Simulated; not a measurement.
**SnS: response to strain**

The reference is SnS in the GeS type structure (space group Pnma, No. 62).

```
SnS
1.0
   11.15548     0.00000     0.00000
    0.00000     3.99991     0.00000
    0.00000     0.00000     4.26082
Sn S
4 4
Direct
  0.61842   0.75000   0.61176
  0.88158   0.25000   0.11176
  0.38158   0.25000   0.38824
  0.11842   0.75000   0.88824
  0.35287   0.75000   0.97526
  0.14713   0.25000   0.47526
  0.64713   0.25000   0.02474
  0.85287   0.75000   0.52474
```

Cartesian axes are those of the cell as printed.

Strains are applied to the cell and any free atomic positions relax; under biaxial strain the out-of-plane vector relaxes too; under stress the whole cell relaxes.

Method: PBE-D3(BJ), no spin-orbit coupling, earlier PAW set.

| variant | gap character | band gap | smallest direct gap | volume per atom |
|---|---|---|---|---|
| base | indirect, Γ–Z (83 % along) → Y–Γ (33 % along) | 0.70 eV | 0.85 eV | 23.77 Å³ |
| biaxial strain −2.29 %, plane normal [001], relaxed out of plane | – | 0.64 eV | 0.74 eV | 23.48 Å³ |
| biaxial strain +1.14 %, plane normal [001], relaxed out of plane | indirect, Γ–Z (83 % along) → Γ | 0.72 eV | 0.85 eV | 23.97 Å³ |
| biaxial strain +4.48 %, plane normal [001], relaxed out of plane | indirect, Y–Γ (33 % along) → Γ | 0.52 eV | 0.94 eV | 24.70 Å³ |
| isotropic strain +0.73 % | indirect, Γ–Z (83 % along) → Y–Γ (33 % along) | 0.81 eV | 0.91 eV | 24.29 Å³ |
| uniaxial strain ε_yy = −1.38 % | indirect, Γ–Z (83 % along) → Y–Γ (33 % along) | 0.53 eV | 0.79 eV | 23.44 Å³ |
| uniaxial strain ε_zz = +2.81 % | indirect, Γ–Z (83 % along) → Y–Γ (33 % along) | 0.82 eV | 0.95 eV | 24.43 Å³ |
| uniaxial stress, 1 GPa compression along z | indirect, Γ–Z (83 % along) → Γ | … | … | 23.44 Å³ |

Problem. Some entries are withheld; estimate them.

Solution. 
- uniaxial stress, 1 GPa compression along z, band gap: 0.54 eV
- uniaxial stress, 1 GPa compression along z, smallest direct gap: 0.80 eV

Beyond what the load breaks, stability against distortions was not tested.
